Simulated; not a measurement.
A bare Re wire along [0001], 10 atoms a period, stretched and compressed along its axis from its relaxed period of 3.882 Å, atoms relaxed at each length.

All values below come from PBE (plane waves to 420 eV, PAW). Mesh 1×1×14. No spin polarisation, so a magnetic state wasn't tested. One-dimensional cell, images about 11 Å apart. An idealised model, cut from the bulk lattice. Only distortions within the start's symmetry and period were free. Values not marked SOC lack spin–orbit coupling. Buckling under compression is shut out by symmetry and the short period. Energies are free energies at a Fermi–Dirac width of 0.05 eV, from the unstrained cell.

| strain (%) | energy (meV a period) | axial force (nN) |
|---|---|---|
| -3.0 | … | … |
| -1.5 | +20 | -1.05 |
| 0.0 | 0 | +0.02 |
| +1.5 | +29 | +1.58 |
| +3.0 | … | … |
| +6.0 | +441 | +5.62 |

Question: Complete the blanks.

Answer: 
- +3.0, energy (meV a period): +116
- +3.0, axial force (nN): +3.19
- -3.0, energy (meV a period): +69
- -3.0, axial force (nN): -1.76
